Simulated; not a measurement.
Zinc-blende BeS held on (001) zinc-blende InN (a metastable phase; InN is normally wurtzite) takes an in-plane strain of +3.55 % and relaxes by -2.80 % along the normal; a/√2 of the free crystal is 3.448 Å.

Level of theory: PBE (plane waves to 420 eV, PAW). Scalar-relativistic, without spin–orbit coupling. Its k-point mesh 9×9×7, Fermi–Dirac width 0.01 eV.

Question: Find the Poisson ratio that this response implies and the critical thickness by Matthews and Blakeslee for 60° dislocations in a single layer, h = b (1 − ν/4) [ln(h/b) + 1] / [4π f (1 + ν)].

Answer: ε⊥/ε∥ = −2ν/(1 − ν) gives ν = 0.28 (an average over this finite strain, with about 0.1 % of mesh error in the strains). With b = a/√2 = 3.45 Å and f = 0.0355, iteration ends at h ≈ 13 Å. The formula is an equilibrium bound; grown layers often stay strained beyond it.
